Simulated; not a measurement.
The reference is HgSe in the zinc blende structure (space group F-43m, No. 216; a = 6.183 Å). Axes: x, y, z lie along the cube axes.

Level of theory: r2SCAN (PAW; 500 eV plane waves; no spin-orbit coupling).

One thing is altered: the cell is scaled by 1.0110 in all directions; the atoms relax in the strained cell.

Task: Predict the stress tensor and what it implies for the stiffness.

Result: Stress of the strained cell less that of the base (GPa, compression positive):
```
   -1.5     0.0     0.0
    0.0    -1.5     0.0
    0.0     0.0    -1.5
```

Then B = −ΔP/(ΔV/V₀) with ΔV/V₀ = 0.0334 gives secant stiffness values (nonlinear terms included at this strain): B ≈ 45 GPa.

As a check, the harmonic strain energy −½ V₀ Δσ:ε is 4.6 meV/atom; the computed energy rise is 4.8 meV/atom.

A case with no gap was solved on a k-mesh chosen for an insulator, which is coarse for it. Whether these cells are dynamically stable was not tested. All final runs are without spin polarisation.
